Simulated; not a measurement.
Surface energy of the (21-30) surface of trigonal Te in its 1x1 cell, outermost plane spacing 0.20 Å on the top face of the ideal cut (the bottom face is cut differently, with a wider spacing), worked from total energies, which count from the potentials' own zero.

Method: PBE with D3(BJ) dispersion (plane waves to 420 eV, PAW).

Model: 24-atom slab, 10.9 Å thick at the start, 7x4x1 mesh, Fermi-Dirac 0.1 eV, dipole correction, all atoms relaxed, by up to 0.63 Å; no symmetry held; no spin, no spin-orbit, no U. The cut severs the helical Te chains, and on relaxing the thin slab rebonds right to its middle, which no longer keeps the bulk's chains. The result is thus this film's excess energy per area, not a converged surface energy of trigonal Te.

| quantity | value |
|---|---|
| slab, Te24 | -167525.4233 eV |
| bulk cell, Te3, on the slab's in-plane mesh | -20941.1848 eV |
| area of one face | 68.149 Å² |

Question: What surface energy follows, as the mean over the slab's two faces?

Answer: the slab holds N = 8 bulk cells, so E(slab) − N·E(bulk) = 4.055 eV. Divided by 2A = 136.30 Å² this is 29.7 meV/Å², and with 1 eV/Å² = 16.02 J/m², γ = 0.48 J/m².
